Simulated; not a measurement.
## Worked example: self-consistent single point of BaTiO3 (P4mm, 5 atoms in the cell) in the unnamed code

Method of the run: PBE, PAW files (plane waves; the unnamed code).

Input as run:

Unnamed-code input:
```yaml
# BaTiO3
crystal:
  lattice:
    - [3.956063, 0.000000, 0.000000]
    - [0.000000, 3.956063, 0.000000]
    - [0.000000, 0.000000, 4.067377]
  atoms:
    - { symbol: Ba, position: [0.500000, 0.500000, 0.582540] }
    - { symbol: Ti, position: [0.000000, 0.000000, 0.100040] }
    - { symbol: O, position: [0.000000, 0.500000, 0.064220] }
    - { symbol: O, position: [0.500000, 0.000000, 0.064220] }
    - { symbol: O, position: [0.000000, 0.000000, 0.548970] }
kpoints:
  mp_grid: { grid: [6, 6, 6] }
hamiltonian:
  xc: pbe
  pseudopotentials: { paw: { folder: ./paw }, kind: paw }
scf:
  occupations: { method: fixed }
output:
  forces: true
  eigenvalues: true
  stress: true
```

Log, with long lists cut:

```
WARN basis.ecutwfc = 420 eV, the default
WARN dft: RAYON_NUM_THREADS=1 ignored (pool sized by the plan → 1); use --threads N
Pseudopotentials: kind: paw
Pseudopotential: Ba, paw, valence charge 10
Pseudopotential: Ti, paw, valence charge 12
Pseudopotential: O, paw, valence charge 6
Crystal: 5 atoms, lattice volume = 63.656 Å³
Basis set: ecut = 420 eV, 1245 PW (Γ), exchange–correlation on 54×54×60 points (8 copies of the dense FFT grid, shifted against one another)
Bands: 25, of which v1, the nominal top of the filled ones, is band 20 counted from 1 (19 counted from 0)
Symmetry: 8 space group operations
Space group: P4mm (ITA 99), of the structure as read, at distance tolerance 4.0e-5 Å
k-points: 40 of 216 (time reversal used)
Initial density: superposition of atomic densities (chi_scale 0.1, normalization cell, long waves kept (reshape's long-wave potential 0.00 eV rms))
Initial wavefunctions: pseudopotential atomic-orbital guess
Eigensolver: davidson
Functional: x = pbe(κ = 0.804, μ = 0.2195149727645171), c = pbe(β = 0.06672455060314922)
SCF iter   1: F=—  HF=-10160.005400 eV  |F-HF|=—  |Δ(HF+E_count)|=         —  Δρ=4.90e-2  dr2=1.76e0  ethr=3.10e-3  ⟨swp⟩=4.5  Hψ=3832  notcnv=0  defer=86
all-band conjugate gradients solve this SCF's bands
preconditioner: auto → Resta (q_TF=auto, 2.525 Å⁻¹)
SCF iter   2: F=—  HF=-10159.776160 eV  |F-HF|=—  |Δ(HF+E_count)|=   2.29e-1  Δρ=2.45e-2  dr2=4.36e-1  ethr=3.10e-3  ⟨swp⟩=3.1  Hψ=2137  notcnv=0  defer=47
SCF iter   3: F=—  HF=-10159.745027 eV  |F-HF|=—  |Δ(HF+E_count)|=   3.11e-2  Δρ=1.07e-2  dr2=8.80e-2  ethr=1.09e-3  ⟨swp⟩=2.0  Hψ=1720  notcnv=0  defer=80
SCF iter   4: F=—  HF=-10159.745900 eV  |F-HF|=—  |Δ(HF+E_count)|=   8.73e-4  Δρ=9.11e-3  dr2=5.00e-2  ethr=2.20e-4  ⟨swp⟩=2.1  Hψ=1683  notcnv=0  defer=80
SCF iter   5: F=—  HF=-10159.739738 eV  |F-HF|=—  |Δ(HF+E_count)|=   6.16e-3  Δρ=1.95e-3  dr2=2.17e-3  ethr=1.25e-4  ⟨swp⟩=2.0  Hψ=1414  notcnv=0  defer=97
SCF iter   6: F=—  HF=-10159.740354 eV  |F-HF|=—  |Δ(HF+E_count)|=   6.16e-4  Δρ=3.83e-4  dr2=7.86e-5  ethr=5.42e-6  ⟨swp⟩=2.0  Hψ=1435  notcnv=0  defer=116
SCF iter   7: F=—  HF=-10159.740697 eV  |F-HF|=—  |Δ(HF+E_count)|=   3.43e-4  Δρ=2.61e-4  dr2=3.53e-5  ethr=1.96e-7  ⟨swp⟩=2.0  Hψ=1595  notcnv=0  defer=57
SCF iter   8: F=—  HF=-10159.740694 eV  |F-HF|=—  |Δ(HF+E_count)|=   2.66e-6  Δρ=3.90e-5  dr2=8.30e-7  ethr=8.82e-8  ⟨swp⟩=2.0  Hψ=1328  notcnv=0  defer=46
SCF iter   9: F=-10159.740694 eV  HF=-10159.740695 eV  |F-HF|=4.74e-8  |Δ(HF+E_count)|=   3.80e-7  Δρ=1.12e-5  dr2=9.74e-8  ethr=2.50e-10  ⟨swp⟩=8.7  Hψ=5757  notcnv=0
SCF 1 converged in 9 iterations: F = -10159.740694 eV  dr2 = 9.74e-8
SCF converged after 9 iterations
Free energy (F): -10159.740694 eV
Harris-Foulkes:  -10159.740695 eV  (|F-HF|=4.74e-8)
Internal energy: -10159.740694 eV  (E = F + TS)
E sigma→0 (E₀):  -10159.740694 eV
Fermi energy:    10.507494 eV
--- Per-component energies (eV) ---
  E_band       = -136.294272
  E_kinetic    = 949.218927
  E_local      = -2184.437367  (includes V_loc(G=0)·N_el)
  E_nonlocal   = 307.979576
  E_hartree    = 843.047792
  E_xc         = -533.409540
  E_vxc        = -553.398783  (∫ρ·V_xc dr)
  E_paw        = -6723.152717  (= ΣΔE_a)
  E_vpaw       = -341.747748  (= ΣTr[D̂ρ^β])
  E_aug_tail   = 0.002226  (compensation charges beyond the density's cutoff)
  E_ewald      = -2818.989591
  E_smearing   = -0.000000  (= −TS)
  E_closure    = -0.000000  (closes the sum)
  Σ components = -10159.740694   (vs F -10159.740694, Δ=0.00e0)
--- Forces (eV/Å), atoms counted from 1 ---
  atom   1  Ba     0.00000000     0.00000000     0.01783057
  atom   2  Ti     0.00000000     0.00000000    -0.09865908
  atom   3  O     -0.00000000     0.00000000    -0.07108804
  atom   4  O      0.00000000     0.00000000    -0.07108804
  atom   5  O      0.00000000     0.00000000     0.22289506
  max |Σ_I F_I| component: 1.10e-4 eV/Å
--- Stress (GPa, compression-positive) ---
        5.962937       0.000000      -0.000000
        0.000000       5.962937       0.000000
       -0.000000       0.000000       6.026991
  P = ⅓ Tr σ = 5.9843 GPa (59.843 kbar)
  The stress holds the Pulay correction. Without it, at fixed plane waves, as pw.x and ABINIT print it: P = 5.5917 GPa
--- Band table (eV; the first three rows and the last of 40) ---
  k-point 0: bands = ["-45.9018", "-22.2327", "-22.1429", "-22.1429", "-14.2791", "-6.4689", "-5.8646", "-5.7660", "0.4988", "0.5513", "0.5513", "8.0937", "8.1640", "8.1640", "8.9877", "8.9877", "9.2192", "9.9584", "10.1004", "10.1004", "12.4072", [...]
  k-point 1: bands = ["-45.9017", "-22.2437", "-22.1424", "-22.1424", "-14.2519", "-6.4911", "-5.8504", "-5.7591", "0.5864", "0.5864", "0.6254", "7.6543", "8.0745", "8.0745", "8.7824", "8.7824", "9.0196", "9.4976", "10.0308", "10.0308", "12.4361", [...]
  k-point 2: bands = ["-45.9015", "-22.2653", "-22.1415", "-22.1415", "-14.1964", "-6.6150", "-5.7450", "-5.7250", "0.6590", "0.6590", "0.8763", "6.8298", "7.8318", "7.8318", "8.5235", "8.5235", "8.6705", "8.8064", "9.8882", "9.8882", "12.4957", [...]
  k-point 39: bands = ["-45.8997", "-22.2687", "-22.1958", "-22.1958", "-14.0017", "-5.7120", "-5.5075", "-5.5075", "-0.2462", "-0.2462", "-0.1125", "5.9915", "6.6164", "6.6509", "7.9746", "8.0385", "8.0385", "10.2308", "10.2308", "10.5075", [...]
```

The run converged in 9 iterations.

The starting cell comes from a database of computed structures (which also holds hypothetical and non-ambient phases and stackings), without a prior relaxation at this level. Its lattice was rescaled by a random factor within 2.5 % of one. With a pressure of about 6 GPa the cell is away from its equilibrium volume at this level. The unnamed code's pressure includes its estimate of the finite-basis (Pulay) stress.
